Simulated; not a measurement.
GaN (model structure, started from the GeS type, Fm-3m, No. 225, 8 atoms in the cell; like a known high-pressure phase): lattice parameter a by level of theory

No measured value is used here.

```
level (code)           value (Å)
---------------------  ---------
LDA               4.181
PBEsol            4.219
PBE-D3(BJ)        4.234
r²SCAN            4.217
r²SCAN+rVV10          ?
```

Q: What belongs in the gaps?

A: 
- r²SCAN+rVV10, value (Å): 4.208

Cutoffs differ between the levels. The program's density-functional and Hartree–Fock values are scalar-relativistic unless marked +SOC, with PAW data made under PBE.

A model structure was made by putting elements into a prototype or built by hand; it is no filed structure, need not be a known phase, and can be a saddle point held by its symmetry.
